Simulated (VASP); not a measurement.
AgI: energy against volume

AgI (zinc blende, F-43m, 36.185 Å³/atom and stress up to 0.12 GPa in the relaxed cell, cube axes along x, y and z) under an equal strain ε along all three axes. PBE in VASP (plane waves, PAW), 480 eV, 8×8×8 Γ-centred mesh, Gaussian smearing 0.05 eV; ions are relaxed, or left where forces stay under 0.02 eV/Å, within the symmetry of each cell. Against the start cell, which lies near the measured one, the relaxed cell differs by 5.4 % in volume; the values below rest on it.

Here V stands for volume and E for E less E0.

```csv
volume (Å³/atom),E less E0 (meV/atom),pressure (GPa)
33.0253,?,?
34.0572,13.41,2.01
34.5812,7.70,1.48
35.1105,3.63,0.99
35.6451,1.09,0.53
36.1852,0.00,0.12
36.7307,0.26,-0.27
37.2817,1.79,-0.62
37.8381,4.51,-0.94
38.4000,8.33,-1.24
```

Q: Fit E against V with the third-order Birch-Murnaghan form, a cubic in V^(-2/3), and predict the withheld value at V = 33.0253.

A: With u = V^(-2/3) - 0.0915, the rows have u = 0.0036760, 0.0027121, 0.0017628, 0.0008280, -0.0000930, -0.0010003, -0.0018942, -0.0027748, -0.0036424. Least squares gives E = 0.048 + 588.7·u + 807271·u² + 5836883·u³. Residuals (row less fit): -0.001, 0.001, 0.004, -0.002, 0.000, -0.001, 0.000, 0.005, -0.002; standard error 0.003 (degrees of freedom: 5). Its minimum lies at u = -0.0003661, so V0 = (0.0911339)^(-3/2) = 36.35. There d²E/du² = 1602000 and d³E/du³ = 3.502e7, so B0 = (4/9) × 36.35^(-7/3) × 1602000 × 0.160218 = 26.1 GPa (the last factor turns the table's units into GPa), and B0' = 4 + (2/3) × 0.0911339 × (3.502e7)/1602000 = 5.3. B0' rests on the cubic coefficient alone and has a standard error well under 0.1 from these residuals. At the withheld row, u = 0.0056484, so E = 0.048 + 588.7 × 0.0056484 + 807271 × 0.0056484² + 5836883 × 0.0056484³ = 30.181 meV/atom. The calculation gives 30.17 meV/atom, 0.011 meV/atom below the prediction (0.0 % of the range of E in the table). The row lies outside the fitted rows, so this is an extrapolation. The scatter of the fitted rows lies at the last printed digit.

Spin-orbit coupling is left out, which can shift these values for the heavy elements here. Other structures, which can take over under pressure, weren't tried. The same form fitted to the pressure column gives B0' = 5.3; series where the two differ by over 0.4 aren't shown. AgI stands in this structure, whereas wurtzite is the usual form. Rows are the converged runs of the series near zero and its far end, less any whose ions stayed unrelaxed beside relaxed ones; series whose fitted rows scatter by over a few per cent of the range, as at a crossing or softening among them, aren't shown in this form.
